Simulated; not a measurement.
## Effect of Fe on a Ru site, symmetric start on RuO2

Take a 12-atom supercell of RuO$_{2}$ in the rutile structure (space group P4_2/mnm, No. 136; a = 4.523 Å, c = 3.119 Å) at its relaxed geometry as the base.

Now apply this change: one Ru atom is replaced by Fe, atoms relaxed at fixed cell.

Level of theory: PBE, PAW, 420 eV (spin-orbit coupling left out). Settings: 8×8×8 k-points, 0.05 eV Fermi–Dirac smearing.

The pressure goes from zero to -5.0 GPa and the energy gained by relaxation is 0.02 eV. The mean distance from the defect site to its nearest host atoms decreases by 0.014 Å, from 1.96 Å to 1.94 Å.

Cost of the whole job for the changed cell (relaxation, final SCF and bands): around 14 core-minutes (rough).

In so small a cell the defect repeats every few ångströms: this is an ordered compound, not a dilute defect. The defect started on the symmetric site and kept its symmetry, so it may sit on a saddle. No Hubbard U is applied and the magnetic state is the run's own (FeRu3O8 magnetic); other magnetic orders, which need larger cells, were not tried and can change the gap. Spin-polarised in the final run: Fe on a Ru site; the other runs are not. The defect cell is spin-polarised and ends with 2.0 μB.
